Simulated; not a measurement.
# AlAs under load (space group R3m): band-edge transport data

Data:

```
AlAs
1.0
   -0.03232     2.81401     2.81401
    2.81401    -0.03232     2.81401
    2.81401     2.81401    -0.03232
Al As
1 1
Direct
  0.00087   0.00087   0.00087
  0.74913   0.74913   0.74913
```

Calculation: r2SCAN with spin-orbit coupling, rigid bands (plane waves, PAW). Condition of this run: uniaxial stress along [111] of 2 GPa (compression positive) (the target of the relaxation). How the cell was made: cell and atoms relaxed with r2SCAN, then loaded as said.

* **band gap**: 1.63 eV
* **electron conductivity mass (300 K, dilute)**: 0.33 mₑ
* **hole conductivity mass (300 K, dilute)**: 0.43 mₑ
* **effective density of states N_c (300 K)**: 1.8e19 cm⁻³
* **effective density of states N_v (300 K)**: 1.0e19 cm⁻³
* **density-of-states mass, electrons**: 0.79 mₑ
* **density-of-states mass, holes**: 0.54 mₑ
* **Seebeck coefficient, n-type 1e19 cm⁻³, 300 K**: -264 μV/K
* **best n-type power factor at 300 K for τ = 10 fs (best axis; densities from 1e16 to 1e21 cm⁻³ tried, whether or not they can be reached)**: 8.2 μW/(cm·K²) at 1e20 cm⁻³
* **Seebeck coefficient, p-type 1e19 cm⁻³, 300 K**: 252 μV/K

Rigid bands; masses and Seebeck coefficients take one relaxation time τ for all states and one kind of carrier; polarons and phonon drag are left out.
